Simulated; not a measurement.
## bcc Mo (0 0 1) on polar orthorhombic HfO2 (1 0 0), 2 Al on Hf sites of the substrate and one O taken out at each interface (film strained to the substrate, started from cuts of the bulks and a machine-learned relaxation; slabs Hf16Al4O42 and Mo30, which can lie off the formulas)

A periodic stack without vacuum, bcc Mo (0 0 1) on polar orthorhombic HfO2 (1 0 0), 2 Al on Hf sites of the substrate and one O taken out at each interface (film strained to the substrate, started from cuts of the bulks and a machine-learned relaxation; slabs Hf16Al4O42 and Mo30, which can lie off the formulas): substrate slab Hf16Al4O42, film Mo30, surface cells [[-1, 1], [-1, -1]] and [[-2, 1], [-1, -2]], film strained by +1.4 and +2.1 %, outermost planes O/O and Mo/Mo as cut, which need not be the usual terminations and can put a slab off its formula.

The start was prepared with a machine-learned potential, and the result is one local minimum, with the in-plane cell held and forces under 0.04 eV/Å; the film can end far from its bulk form.

Method: PBE (plane waves to 420 eV, PAW). Scalar-relativistic, without spin–orbit coupling; the runs are not spin-polarised; PBE gaps are too small against experiment. Its k-point mesh 4×4×1, Fermi–Dirac width 0.05 eV.

The interface area comes out as 51.7 Å² and the period is 24.07 Å. The heights between the nearest atoms of the two slabs at the two interfaces is 1.41 and 1.12 Å and the Mo–O contacts across the interfaces within 1.22 times the sum of covalent radii is 16, mean 2.15 Å. The Hf–Mo contacts across the interfaces within 1.22 times the sum of covalent radii is 10, mean 3.57 Å. The Al–Mo contacts across the interfaces within 1.22 times the sum of covalent radii is 3, mean 3.04 Å.

```
CELL_PARAMETERS angstrom
      7.19102     0.00000    -0.08693
     -0.04520     7.19138     0.01793
      2.11582    -2.94082    24.03988
ATOMIC_POSITIONS crystal
  Hf 0.19786 0.05602 0.08378
  Hf 0.70393 0.55871 0.09612
  Hf 0.43381 0.84258 0.19610
  Hf 0.92370 0.33186 0.18600
  Al 0.69453 0.02857 0.08554
  Al 0.26079 0.45620 0.07191
  Hf 0.40639 0.32425 0.19919
  Hf 0.90571 0.83540 0.20145
  O  0.99735 0.04383 0.15492
  O  0.47951 0.56547 0.16044
  O  0.72810 0.27558 0.11277
  O  0.67498 0.25868 0.22335
  O  0.17230 0.77074 0.22115
  O  0.48562 0.51406 0.04914
  O  0.92014 0.01264 0.04265
  O  0.47625 0.98702 0.05116
  O  0.11725 0.59510 0.03837
  O  0.23471 0.23643 0.02778
  O  0.78108 0.67100 0.02490
  O  0.19842 0.33626 0.13051
  O  0.68553 0.85067 0.13480
  O  0.37423 0.05526 0.15377
  O  0.91414 0.57901 0.15137
  Hf 0.14696 0.13487 0.31416
  Hf 0.64449 0.63783 0.31374
  Hf 0.37097 0.92416 0.41098
  Hf 0.88612 0.42949 0.40815
  Hf 0.63612 0.12114 0.30208
  Hf 0.13118 0.61339 0.29674
  Hf 0.38176 0.42304 0.43266
  Hf 0.87239 0.90868 0.42404
  O  0.95623 0.13748 0.38643
  O  0.45151 0.63463 0.38762
  O  0.21635 0.86641 0.33669
  O  0.70967 0.37392 0.33830
  O  0.64397 0.33775 0.45095
  O  0.13085 0.84415 0.45160
  O  0.41724 0.53942 0.27163
  O  0.91803 0.04234 0.27349
  O  0.39036 0.09695 0.26126
  O  0.88234 0.58815 0.25739
  O  0.14010 0.33474 0.23891
  O  0.64310 0.83856 0.24670
  O  0.13016 0.40865 0.34795
  O  0.63951 0.91290 0.35406
  O  0.38673 0.17547 0.37276
  O  0.89667 0.67237 0.36484
  Al 0.10538 0.14261 0.52665
  Al 0.61456 0.73969 0.52227
  Hf 0.59944 0.17256 0.51688
  Hf 0.06344 0.65488 0.52650
  O  0.12795 0.93358 0.56306
  O  0.39716 0.61418 0.50779
  O  0.88166 0.10831 0.49879
  O  0.32623 0.16263 0.48445
  O  0.82583 0.66636 0.47279
  O  0.10644 0.44798 0.45891
  O  0.59637 0.91466 0.46152
  O  0.07366 0.37770 0.56536
  O  0.57431 0.96225 0.56735
  O  0.52906 0.33558 0.58670
  O  0.79575 0.67089 0.57021
  Mo 0.67703 0.46640 0.71071
  Mo 0.86704 0.06813 0.70757
  Mo 0.26583 0.25972 0.71016
  Mo 0.46466 0.86062 0.70823
  Mo 0.06946 0.67351 0.70913
  Mo 0.57943 0.11875 0.64546
  Mo 0.76731 0.73871 0.65182
  Mo 0.15885 0.95365 0.64743
  Mo 0.40493 0.49588 0.64961
  Mo 0.01694 0.37262 0.64820
  Mo 0.63458 0.51669 0.83906
  Mo 0.83400 0.11880 0.83893
  Mo 0.23846 0.31772 0.83897
  Mo 0.43959 0.91986 0.83827
  Mo 0.03753 0.71973 0.84063
  Mo 0.55219 0.19062 0.77657
  Mo 0.75222 0.79498 0.77816
  Mo 0.15080 0.99286 0.77750
  Mo 0.35327 0.59461 0.77671
  Mo 0.95202 0.39458 0.77720
  Mo 0.59939 0.56426 0.96747
  Mo 0.85196 0.12668 0.96696
  Mo 0.17226 0.40631 0.96424
  Mo 0.41109 0.97207 0.96800
  Mo 0.01014 0.76945 0.97819
  Mo 0.51938 0.24453 0.90690
  Mo 0.72143 0.84675 0.90664
  Mo 0.12691 0.04169 0.90494
  Mo 0.32578 0.65466 0.90642
  Mo 0.91007 0.44149 0.90526
```
